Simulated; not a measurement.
Consider CaMn₂P₂ (space group P-3m1, No. 164; a = 3.727 Å, c = 6.685 Å; ferromagnetic; a cell from a computed database, its experimental status unchecked). Axes: x lies along a and z along c of the hexagonal cell.

Level of theory: PBEsol, PAW, cutoff 420 eV, without spin-orbit coupling.

Strains are applied to the cell and any free atomic positions relax; under biaxial strain the out-of-plane vector relaxes too; under stress the whole cell relaxes.

One change was made to it. Results:

The magnetic state remains ferromagnetic; the band gap remains zero; the shortest interatomic distance goes up by 0.0075 Å to 2.235 Å.

Problem. Which of these changes matches the shifts?
A. biaxial strain −1.13 %, plane normal [001], relaxed out of plane
B. isotropic strain +4.13 %
C. uniaxial stress, 5 GPa tension along z
D. biaxial strain −4.69 %, plane normal [001], relaxed out of plane

Solution. A, biaxial strain −1.13 %, plane normal [001], relaxed out of plane. For comparison, the shortest interatomic distance in the other runs: isotropic strain +4.13 % gives 2.263 Å; biaxial strain −4.69 %, plane normal [001], relaxed out of plane gives 2.192 Å; uniaxial stress, 5 GPa tension along z gives 2.252 Å.

Other magnetic orders, which the real material may have, were not ruled out. Without a gap, meshes like the base's 14×14×7 leave anisotropic stresses uncertain by several tenths of a GPa, and small strain energies with them. Beyond what the load breaks, stability against distortions was not tested.
